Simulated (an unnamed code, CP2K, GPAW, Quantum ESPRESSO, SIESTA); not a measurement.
One structure in several programs: ScAu₄ (I4/m, 5 atoms in the cell)

Self-consistent single point, at a second geometry (lattice scaled by 0.98). First geometry:

```
ScAu4
1.0
   -3.30473     3.30473     2.03300
    3.30473    -3.30473     2.03300
    3.30473     3.30473    -2.03300
Sc Au
1 4
Direct
  0.00000   0.00000   0.00000
  0.79718   0.60235   0.39953
  0.20282   0.39765   0.60047
  0.60235   0.20282   0.80517
  0.39765   0.79718   0.19483
```

Shared settings, as the unnamed code writes them: kpoints.mp_grid.grid = 6 6 6; scf.occupations.method = fermi_dirac; scf.occupations.width = 0.0073 Ry. Potentials and cutoffs stand in the table.

```
code                                                                                                                                      model  ΔF from the first geometry (meV/atom)  pressure (GPa)  largest force (eV/Å)       cutoff
----------------  -----------------------------------------------------------------------------------------------------------------------------  -------------------------------------  --------------  --------------------  -----------
unnamed                                                                                                         PBEsol, PAW files made with PBE                                    0.3            5.02                 0.061      default
Quantum ESPRESSO                                                                           PBEsol, GBRV 1.5 ultrasoft (PBESOL) pseudopotentials                                   -1.9            4.65                 0.066        50 Ry
GPAW                                                                                      PBEsol, GPAW PAW datasets PBEsol (made by gpaw-setup)                                   12.1            7.00                 0.057       850 eV
CP2K                                                                 PBEsol, GPW, TZVP-MOLOPT-SR-GTH basis, GTH-PBE potentials (GTH_POTENTIALS)                                   31.3           10.45                 0.047  grid 600 Ry
SIESTA            GGA PBEsol, numerical atomic orbitals TZP, PseudoDojo PBEsol standard norm-conserving potentials (rewritten from UPF to PSML)                                  -20.9            1.78                 0.127  grid 350 Ry
```

On the unnamed code's run: spin-orbit coupling is off.

The spread over the programs that give each value: ΔF from the first geometry within 52.2 meV/atom; pressure within 8.67 GPa; largest force within 0.080 eV/Å.

CP2K and SIESTA use small atom-centred bases, whose incompleteness enters pressures, forces and empty levels differently from a plane-wave cutoff. The unnamed code's pressure is given at a fixed set of plane waves, as the other plane-wave codes print theirs; with its correction for the finite basis it is 5.07 GPa. In the pressure, GPAW (by 1.97), CP2K (by 5.43) and SIESTA (by 3.24) lie more than 1 GPa from the median of the plane-wave programs.

The starting cell comes from a database of computed structures (which also holds hypothetical and non-ambient phases and stackings), without a prior relaxation at this level. For this run, on top of that: lattice scaled by 0.98.

Left out of this page: FLEUR (with a known weakness of the program).

Keys are those of the unnamed code.
